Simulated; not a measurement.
Start from Ti in the hcp (Mg type) structure (space group P6_3/mmc, No. 194; a = 2.939 Å, c = 4.650 Å).

The other end (x = 1) is Hf in the hcp (Mg type) structure (space group P6_3/mmc, No. 194): 22.53 Å³/atom, gap zero.

Computed with PBE/PAW, scalar-relativistic without spin-orbit coupling, earlier PAW set.

For the base:

```
Item               Result
---------------  --------
Volume per atom  17.39 Å³
```

The change: a fraction x = 0.167 of the Ti sites is given to Hf, ordered in a cell of 6 atoms (starting symmetry P-62m) and fully relaxed.

Starting cell:

```
CELL_PARAMETERS angstrom
      0.00000     0.00000    -4.72515
     -4.47955    -2.58627     0.00000
      0.00000     5.17254     0.00000
ATOMIC_POSITIONS crystal
  Ti 0.25000 0.00000 0.33333
  Ti 0.25000 0.33333 0.00000
  Ti 0.25000 0.66667 0.66667
  Ti 0.75000 0.66667 0.00000
  Ti 0.75000 0.00000 0.66667
  Hf 0.75000 0.33333 0.33333
```

Estimate the effect on the volume per atom.

The volume per atom rises by 0.88 Å³ (17.39 Å³ → 18.27 Å³).

What happens to the mixing energy?

The mixing energy comes out as +0.02 eV/atom (to 0.01 eV only: unlike meshes or grids).

Each cell is one ordered arrangement of few atoms, which overstates ordering effects compared with a random alloy. Stability against distortions was not tested. All final runs are without spin polarisation.
